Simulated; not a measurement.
Related cells compared by their Bader charge of H.

Cell A: a slab of Ta (bcc, Im-3m) cut along (110), 48 atoms, oblique cell of 8.63 × 14.09 Å (70.2 Å²), symmetry Cmm2 within 0.02 Å, 12.2 Å thick under 16 Å of vacuum, in-plane vectors held at the crystal's; planes from bottom to top: Ta9 × 5 | O | H2, its two faces unlike (dipole correction applied); added, foreign or displaced atoms, above the top plane: H2O bound through O to 1 Ta at 2.28 Å; spin state with PBE: run without spin, k-point mesh 7×5×1.
```yaml
crystal:
  lattice:
    - [8.62632, 0.00000, 0.00000]
    - [-11.50176, 8.13297, 0.00000]
    - [0.00000, 0.00000, 28.29024]
  atoms:
    - { symbol: Ta, position: [0.00000, 0.33333, 0.28646] }
    - { symbol: Ta, position: [0.99997, 0.16663, 0.36582] }
    - { symbol: Ta, position: [0.00003, 0.99980, 0.44828] }
    - { symbol: Ta, position: [0.00000, 0.83333, 0.53120] }
    - { symbol: Ta, position: [0.99993, 0.66708, 0.61112] }
    - { symbol: Ta, position: [0.00002, 0.66670, 0.28625] }
    - { symbol: Ta, position: [0.00003, 0.50004, 0.36582] }
    - { symbol: Ta, position: [0.00000, 0.33333, 0.44888] }
    - { symbol: Ta, position: [0.99997, 0.16743, 0.53182] }
    - { symbol: Ta, position: [0.00007, 0.99958, 0.61112] }
    - { symbol: Ta, position: [0.99998, 0.99997, 0.28625] }
    - { symbol: Ta, position: [0.00000, 0.83333, 0.36571] }
    - { symbol: Ta, position: [0.99997, 0.66686, 0.44828] }
    - { symbol: Ta, position: [0.00003, 0.49924, 0.53182] }
    - { symbol: Ta, position: [0.00000, 0.33333, 0.61683] }
    - { symbol: Ta, position: [0.33328, 0.33332, 0.28640] }
    - { symbol: Ta, position: [0.33326, 0.16670, 0.36561] }
    - { symbol: Ta, position: [0.33388, 0.00023, 0.44866] }
    - { symbol: Ta, position: [0.33277, 0.83280, 0.53154] }
    - { symbol: Ta, position: [0.33563, 0.66791, 0.61064] }
    - { symbol: Ta, position: [0.33328, 0.66663, 0.28639] }
    - { symbol: Ta, position: [0.33321, 0.49992, 0.36576] }
    - { symbol: Ta, position: [0.33373, 0.33366, 0.44887] }
    - { symbol: Ta, position: [0.33248, 0.16646, 0.53150] }
    - { symbol: Ta, position: [0.33392, 0.00042, 0.61040] }
    - { symbol: Ta, position: [0.33352, 0.00007, 0.28636] }
    - { symbol: Ta, position: [0.33332, 0.83327, 0.36561] }
    - { symbol: Ta, position: [0.33359, 0.66670, 0.44882] }
    - { symbol: Ta, position: [0.33117, 0.49900, 0.53200] }
    - { symbol: Ta, position: [0.33600, 0.33472, 0.61058] }
    - { symbol: Ta, position: [0.66672, 0.33335, 0.28640] }
    - { symbol: Ta, position: [0.66679, 0.16675, 0.36576] }
    - { symbol: Ta, position: [0.66641, 0.99997, 0.44882] }
    - { symbol: Ta, position: [0.66723, 0.83387, 0.53154] }
    - { symbol: Ta, position: [0.66608, 0.66625, 0.61040] }
    - { symbol: Ta, position: [0.66648, 0.66660, 0.28636] }
    - { symbol: Ta, position: [0.66674, 0.49996, 0.36561] }
    - { symbol: Ta, position: [0.66627, 0.33301, 0.44887] }
    - { symbol: Ta, position: [0.66883, 0.16766, 0.53200] }
    - { symbol: Ta, position: [0.66437, 0.99876, 0.61064] }
    - { symbol: Ta, position: [0.66672, 0.00003, 0.28639] }
    - { symbol: Ta, position: [0.66668, 0.83339, 0.36561] }
    - { symbol: Ta, position: [0.66612, 0.66643, 0.44866] }
    - { symbol: Ta, position: [0.66752, 0.50020, 0.53150] }
    - { symbol: Ta, position: [0.66400, 0.33195, 0.61058] }
    - { symbol: O, position: [0.00000, 0.33333, 0.69739] }
    - { symbol: H, position: [0.16120, 0.41430, 0.71682] }
    - { symbol: H, position: [0.83880, 0.25237, 0.71682] }
```

Cell B: a slab of Ta (bcc, Im-3m) cut along (110), 48 atoms, oblique cell of 8.63 × 14.09 Å (70.2 Å²), symmetry P1 within 0.02 Å, 10.4 Å thick under 16 Å of vacuum, in-plane vectors held at the crystal's; planes from bottom to top: Ta9 × 5 | H2O, its two faces unlike (dipole correction applied); added, foreign or displaced atoms, above the top plane: O bound to 3 Ta at 2.05–2.10 Å; H bound to 3 Ta at 2.00–2.09 Å; H bound to 3 Ta at 2.01–2.09 Å; spin state with PBE: run without spin, k-point mesh 7×5×1.
```xyz
48
Lattice="8.6263 0.0000 0.0000 -11.5018 8.1330 0.0000 0.0000 0.0000 26.5103" Properties=species:S:1:pos:R:3 pbc="T T T"
Ta     4.8132     2.7019     8.0866
Ta     6.7286     1.3424    10.3368
Ta    -2.8575     8.1191    12.6931
Ta    -0.9535     6.7637    15.0338
Ta     0.8799     5.3894    17.3399
Ta     0.9708     5.4041     8.0890
Ta     2.8950     4.0522    10.3303
Ta     4.8158     2.7081    12.6762
Ta     6.7260     1.3361    15.0364
Ta    -2.8261     8.1544    17.3030
Ta    -2.8530     8.1205     8.0916
Ta    -0.9428     6.7643    10.3360
Ta     0.9707     5.4099    12.6738
Ta     2.8766     4.0657    15.0276
Ta     4.8162     2.7280    17.2919
Ta    -0.9384     2.6988     8.0886
Ta     0.9774     1.3426    10.3334
Ta    -8.6029     8.1152    12.6762
Ta    -6.6978     6.7728    15.0267
Ta    -4.8657     5.4299    17.2959
Ta    -4.7765     5.4111     8.0910
Ta    -2.8581     4.0546    10.3360
Ta    -0.9430     2.6957    12.6849
Ta     0.9740     1.3490    15.0362
Ta    -8.5876     8.1150    17.2305
Ta    -8.6064     8.1185     8.0865
Ta    -6.6914     6.7634    10.3308
Ta    -4.7847     5.4155    12.6955
Ta    -2.8614     4.0658    15.0545
Ta    -0.9041     2.7367    17.3554
Ta     1.9348     2.6941     8.0836
Ta     3.8505     1.3445    10.3301
Ta    -5.7331     8.1274    12.6819
Ta    -3.8219     6.7718    15.0647
Ta    -2.0392     5.4971    17.3736
Ta    -1.9039     5.4074     8.0920
Ta     0.0180     4.0541    10.3369
Ta     1.9391     2.6960    12.6645
Ta     3.8580     1.3510    15.0075
Ta    -5.7173     8.1699    17.3092
Ta    -5.7306     8.1227     8.0909
Ta    -3.8147     6.7623    10.3402
Ta    -1.9119     5.4049    12.6954
Ta     0.0139     4.0605    15.0183
Ta     1.9963     2.6600    17.2374
O     -0.5799     4.4428    18.4536
H     -3.5177     4.4353    18.3919
H     -2.4345     1.7457    18.3737
```

Cell C: a slab of Ta (bcc, Im-3m) cut along (110), 48 atoms, oblique cell of 8.63 × 14.09 Å (70.2 Å²), symmetry P1 within 0.02 Å, 10.4 Å thick under 16 Å of vacuum, in-plane vectors held at the crystal's; planes from bottom to top: Ta9 × 2 | H | Ta9 | H | Ta9 × 2 | O, its two faces unlike (dipole correction applied); added, foreign or displaced atoms, above the top plane and within the planes: O bound to 3 Ta at 2.04–2.09 Å; two times H bound to 4 Ta at 1.90–1.92 Å; spin state with PBE: run without spin, k-point mesh 7×5×1.
```yaml
crystal:
  lattice:
    - [8.62632, 0.00000, 0.00000]
    - [-11.50176, 8.13297, 0.00000]
    - [0.00000, 0.00000, 26.51028]
  atoms:
    - { symbol: Ta, position: [0.00100, 0.33242, 0.30460] }
    - { symbol: Ta, position: [0.00086, 0.16629, 0.38948] }
    - { symbol: Ta, position: [0.00062, 0.99944, 0.47903] }
    - { symbol: Ta, position: [0.99823, 0.83221, 0.56857] }
    - { symbol: Ta, position: [0.98615, 0.66270, 0.65496] }
    - { symbol: Ta, position: [0.99948, 0.66574, 0.30425] }
    - { symbol: Ta, position: [0.00030, 0.49887, 0.38948] }
    - { symbol: Ta, position: [0.00194, 0.33262, 0.47824] }
    - { symbol: Ta, position: [0.00658, 0.17163, 0.56934] }
    - { symbol: Ta, position: [0.01005, 0.00877, 0.65445] }
    - { symbol: Ta, position: [0.99899, 0.99880, 0.30463] }
    - { symbol: Ta, position: [0.99397, 0.82693, 0.38805] }
    - { symbol: Ta, position: [0.99990, 0.66588, 0.47868] }
    - { symbol: Ta, position: [0.99955, 0.49979, 0.56816] }
    - { symbol: Ta, position: [0.99790, 0.33020, 0.65216] }
    - { symbol: Ta, position: [0.33465, 0.33264, 0.30424] }
    - { symbol: Ta, position: [0.34083, 0.17199, 0.38794] }
    - { symbol: Ta, position: [0.33908, 0.99943, 0.48010] }
    - { symbol: Ta, position: [0.33077, 0.83197, 0.56791] }
    - { symbol: Ta, position: [0.31924, 0.66323, 0.65487] }
    - { symbol: Ta, position: [0.33370, 0.66608, 0.30474] }
    - { symbol: Ta, position: [0.33404, 0.49938, 0.38966] }
    - { symbol: Ta, position: [0.33822, 0.33497, 0.47856] }
    - { symbol: Ta, position: [0.33615, 0.16763, 0.56830] }
    - { symbol: Ta, position: [0.33218, 0.99819, 0.65185] }
    - { symbol: Ta, position: [0.33548, 0.99975, 0.30445] }
    - { symbol: Ta, position: [0.33248, 0.83173, 0.38919] }
    - { symbol: Ta, position: [0.32698, 0.66213, 0.47878] }
    - { symbol: Ta, position: [0.33434, 0.50037, 0.56861] }
    - { symbol: Ta, position: [0.34801, 0.34346, 0.65581] }
    - { symbol: Ta, position: [0.67078, 0.33446, 0.30383] }
    - { symbol: Ta, position: [0.66955, 0.16664, 0.38932] }
    - { symbol: Ta, position: [0.66069, 0.99830, 0.47700] }
    - { symbol: Ta, position: [0.65859, 0.82621, 0.57075] }
    - { symbol: Ta, position: [0.66607, 0.67941, 0.65580] }
    - { symbol: Ta, position: [0.66405, 0.66424, 0.30408] }
    - { symbol: Ta, position: [0.66719, 0.49932, 0.38944] }
    - { symbol: Ta, position: [0.67339, 0.33588, 0.47841] }
    - { symbol: Ta, position: [0.66782, 0.16614, 0.56763] }
    - { symbol: Ta, position: [0.66499, 0.99795, 0.65244] }
    - { symbol: Ta, position: [0.66802, 0.99957, 0.30464] }
    - { symbol: Ta, position: [0.66418, 0.83131, 0.38960] }
    - { symbol: Ta, position: [0.66254, 0.66366, 0.47925] }
    - { symbol: Ta, position: [0.66683, 0.49999, 0.56738] }
    - { symbol: Ta, position: [0.66545, 0.32568, 0.65165] }
    - { symbol: O, position: [0.66786, 0.55277, 0.69644] }
    - { symbol: H, position: [0.82428, 0.99542, 0.52428] }
    - { symbol: H, position: [0.17274, 0.00118, 0.43344] }
```

All numbers come from an electronic-structure code, plane waves with PAW, the program's default PAW set, cutoff 420 eV. The structures are at rest with PBE, within the held lattices. Neutral cells; Fermi-Dirac smearing of at most 0.10 eV in the solids, energies taken to zero width. Larger cells are relaxed from a start prepared with the learned potential CHGNet, on a coarser mesh till forces fall under 0.03 eV/Å, which some starts already meet. The water in cell A stands upright, held so by the symmetry of its start, and may tilt once that is broken. No structure search was made; lower ones may exist. Spin-orbit coupling is left out. Values are for these cell sizes. A dispersion term ran beside these levels; it doesn't touch the electrons. Electrons of density maxima off the nuclei are shared among the atoms. Mean over the atoms, with the range where they differ; positive means electrons lost.

Question: Predict the Bader charge of H (e) of each cell with PBE.

Answer: 
| system | PBE |
|---|---|
| A | 0.59 |
| B | -0.56 |
| C | -0.69 |

With PBE the value is lowest for C and highest for A.
